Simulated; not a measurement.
Results of HSE06 (plane waves, PAW) for cubic perovskite TlCdF3.

Settings: plane-wave cutoff 460 eV, 6×6×6 k mesh, Fermi–Dirac smearing 0.01 eV, scalar-relativistic PAW data made under PBE.

The volume scan:

```json
[
 {"V (Å³/atom)": "16.717", "E − E_lowest (meV/atom)": "9.41"},
 {"V (Å³/atom)": "17.157", "E − E_lowest (meV/atom)": "2.16"},
 {"V (Å³/atom)": "17.725", "E − E_lowest (meV/atom)": "0.00"},
 {"V (Å³/atom)": "18.036", "E − E_lowest (meV/atom)": "1.77"},
 {"V (Å³/atom)": "18.476", "E − E_lowest (meV/atom)": "7.38"}
]
```

**Question.** What bulk modulus B0 and pressure derivative B′ does a third-order Birch–Murnaghan fit give?

**Answer.** V0 = 17.606 Å³/atom, B0 = 61.7 GPa, B′ = 4.9 (fit to the energies at full precision).

Measured, for comparison: equilibrium volume per atom 17.04 Å³/atom (temperature not stated, not corrected to a static lattice, from a published cell, temperature and pressure not stated; as tabulated in Moreira and Dias (2007), arXiv:cond-mat/0703451). Computed less measured: equilibrium volume per atom +3.3 %.

Note: the relaxation could not lower the start's symmetry, so the cell can be a saddle point above a distorted one.

Spin–orbit coupling is not included; it can shift volumes and moduli of such heavy elements.

Static lattice: no zero-point or thermal effects.

The result took about 17 core-minutes (a rough figure).

The program is an electronic-structure code.
